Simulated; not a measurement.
Start from HgS in the zinc blende structure (space group F-43m, No. 216; a = 5.812 Å). Axes: x, y, z lie along the cube axes.

Structures relaxed with LDA (PAW, without spin-orbit coupling).

Base:

Simulated powder pattern, Cu Kα1, λ = 1.54056 Å (kinematic, ideal powder, no thermal factors, no anomalous dispersion; the 14 strongest lines at most, above 2 %, up to 2θ = 90°):

| 2θ (°) | I/Imax (%) | hkl |
|---|---|---|
| 26.54 | 100 | (111) |
| 30.74 | 35 | (200) |
| 44.03 | 51 | (220) |
| 52.15 | 48 | (311) |
| 54.66 | 9.9 | (222) |
| 64.03 | 8.5 | (400) |
| 70.58 | 20 | (331) |
| 72.70 | 13 | (420) |
| 80.97 | 18 | (422) |
| 87.05 | 16 | (333) |

After one change:

Simulated powder pattern, Cu Kα1, λ = 1.54056 Å (kinematic, ideal powder, no thermal factors, no anomalous dispersion; the 14 strongest lines at most, above 2 %, up to 2θ = 90°):

| 2θ (°) | I/Imax (%) |
|---|---|
| 26.45 | 100 |
| 26.65 | 33 |
| 30.70 | 46 |
| 43.84 | 35 |
| 44.09 | 34 |
| 51.93 | 16 |
| 52.04 | 33 |
| 52.27 | 16 |
| 54.47 | 10.0 |
| 63.93 | 11 |
| 70.25 | 13 |
| 72.39 | 8.8 |
| 72.77 | 8.7 |
| 80.75 | 12 |

### Question
What was done to the base?
A. biaxial strain +0.42 %, plane normal [111], relaxed out of plane
B. biaxial strain −1.25 %, plane normal [111], relaxed out of plane
C. biaxial strain +0.83 %, plane normal [111], relaxed out of plane
D. biaxial strain +2.08 %, plane normal [111], relaxed out of plane

### Answer
A, biaxial strain +0.42 %, plane normal [111], relaxed out of plane. Its volume per atom is 24.65 Å³ against 24.54 Å³, and its space group is R3m (No. 160).

Whether these cells are dynamically stable was not tested. The final runs are not spin-polarised.
